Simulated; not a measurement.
Take Ta in the bcc (W type) structure (space group Im-3m, No. 229; relaxed with 0.1 eV smearing) as the base.

```yaml
crystal:
  lattice:
    - [-1.66030, 1.66030, 1.66030]
    - [1.66030, -1.66030, 1.66030]
    - [1.66030, 1.66030, -1.66030]
  atoms:
    - { symbol: Ta, position: [0.00000, 0.00000, 0.00000] }
```

Cartesian axes are those of the cell as printed.

All numbers come from Kohn–Sham DFT with the PBE functional, run with PAW and 420 eV plane waves, no spin-orbit coupling, earlier PAW set.

Strains are applied to the cell and any free atomic positions relax; under biaxial strain the out-of-plane vector relaxes too.

One change was made to it. Results:

The pressure goes from zero to 7.6 GPa; the energy grows by 15 meV/atom.

Problem. Which of these changes matches the shifts?
(A) biaxial strain +2.14 %, plane normal [001], relaxed out of plane
(B) strain tensor (xx, yy, zz, yz, xz, xy) = (+1.33, +0.40, −0.26, +0.06, +0.35, +0.63) %
(C) biaxial strain −0.25 %, plane normal [111], relaxed out of plane
(D) isotropic strain −1.22 %

Solution. D, isotropic strain −1.22 %. For comparison, the energy relative to the base in the other runs: strain tensor (xx, yy, zz, yz, xz, xy) = (+1.33, +0.40, −0.26, +0.06, +0.35, +0.63) % gives +3.9 meV/atom; biaxial strain −0.25 %, plane normal [111], relaxed out of plane gives +0.2 meV/atom; biaxial strain +2.14 %, plane normal [001], relaxed out of plane gives +11 meV/atom.

Whether these cells are dynamically stable was not tested. The final runs are not spin-polarised.
